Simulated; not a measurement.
InAs (zinc blende), {100} plane, cut in the gap of 1.55 Å between As and In layers, slip along <100>. One fault in a tilted cell, atoms relaxed along the normal alone, height held. The relaxation kept the symmetry of its start, so a lower minimum of less symmetry isn't excluded. Γ-centred 6×6×2 mesh, Fermi-Dirac smearing of 0.05 eV. On the geometry relaxed with PBE (plane waves, PAW), PBE's highest fault energy of the shifts 1/6, 1/3, 1/2 and 2/3 is 1.69 J/m². No spin-orbit coupling.

Task: What does r2SCAN give on the same geometry, and which way does PBE differ? What does the single point cost against one with a GGA (PBEsol)?

Result: 1.87 J/m²: PBE lies below it by 9 %. The others differ from it by -14 % (LDA), -13 % (PBEsol). A single point costs roughly 2 times PBEsol's, in part because r2SCAN ran at a cutoff of 500 eV and PBEsol at 420 eV. r2SCAN is a yardstick, not the exact value, and runs at PBE's lattice, where the bulk stands at -3.9 GPa in LDA, -2.4 GPa in PBEsol, -1.9 GPa in r2SCAN.
